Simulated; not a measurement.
Formation energies of neutral defects against the elements (graphite for carbon, diatomic gases, S8), in wurtzite GaN (eV), each at one geometry relaxed with PBE and evaluated with PBE, r2SCAN. Cell and caveats: 96-site cell; 2×2×2 shifted k-points; charged states image-corrected; no spin–orbit coupling; no Hubbard U; finite-size errors of tenths of an eV; flagged in the runs: for some of the defects a host whose relaxation on this sampling wasn't shown to rest, a strain field that reaches the edge of the cell. The neutral N vacancy's last electron sits in the host's conduction band in the PBE run, not in a bound level, and the energy isn't corrected for band filling, so that row is too high for an isolated vacancy.

```json
[
 {"defect": "Sc on the Ga site", "x: PBE (eV)": "-1.95", "y: r2SCAN (eV)": "-2.21"},
 {"defect": "Al on the Ga site", "x: PBE (eV)": "-1.81", "y: r2SCAN (eV)": "-1.84"},
 {"defect": "In on the Ga site", "x: PBE (eV)": "1.53", "y: r2SCAN (eV)": "1.25"},
 {"defect": "As on the N site", "x: PBE (eV)": "3.00", "y: r2SCAN (eV)": "2.76"},
 {"defect": "N vacancy", "x: PBE (eV)": "3.72", "y: r2SCAN (eV)": "4.50"},
 {"defect": "Cu on the Ga site", "x: PBE (eV)": "4.12", "y: r2SCAN (eV)": "4.32"},
 {"defect": "Si on the N site", "x: PBE (eV)": "5.36", "y: r2SCAN (eV)": "5.48"},
 {"defect": "Bi on the N site", "x: PBE (eV)": "7.23", "y: r2SCAN (eV)": "7.06"},
 {"defect": "Gd on the Ga site", "x: PBE (eV)": "-0.61", "y: r2SCAN (eV)": "?"}
]
```

Question: Fit a straight line to the 8 complete rows and predict the last.

Answer: Means: x = 2.650, y = 2.665; Sxx = 74.055, Sxy = 76.289. Slope 76.289 / 74.055 = 1.03, intercept 2.665 − 1.03 × 2.650 = -0.06 eV; the rows scatter by 0.37 eV about the line, and R² = 0.99. Prediction: -0.06 + 1.03 × -0.61 = -0.69 eV. The calculation gave -0.89 eV, 0.20 eV below the line, within its scatter.
